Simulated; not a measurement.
The starting structures come from a database of crystals and need not be the phases stable at ambient conditions.

 Where the default PAW files enter, the runs use the earlier of the program's two default sets.

```
BaTiO3
1.0
    4.05734     0.00000     0.00000
    0.01802     4.05730     0.00000
    0.00000     0.00000     3.98333
Ba Ti O
1 1 3
Direct
  0.99659   0.99659   0.00000
  0.48150   0.48150   0.50000
  0.02157   0.50865   0.50000
  0.50865   0.02157   0.50000
  0.51180   0.51180   0.00000
```

Space group of this cell: Amm2. The cell is taken as given; by r2SCAN its mean pressure is -1.8 GPa.

Level of theory: r2SCAN (plane waves, PAW).

The current runs along the normal of the first two printed vectors; no spin-orbit coupling. Scaled by the factor s: both lengths across the current (ions clamped). Meshes 8×8×8 and 8×8 across the current in all rows.

| s | mean pressure (GPa) | band gap (eV) |
|---|---|---|
| 0.98 | 5.7 | 2.68 |
| 1.00 | -1.8 | 2.56 |
| 1.02 | -7.7 | ? |

Take the slope of the band gap against ln s from the two given rows, extrapolate to s = 1.02, and say what the run there gives.

Slope = (2.68 − 2.56) / ln 0.98 = -5.94 eV. The line gives 2.56 + (-5.94) × ln 1.02 = 2.44 eV. The run gives 2.45 eV, which agrees with the line to within the rounding of the tabulated gaps.
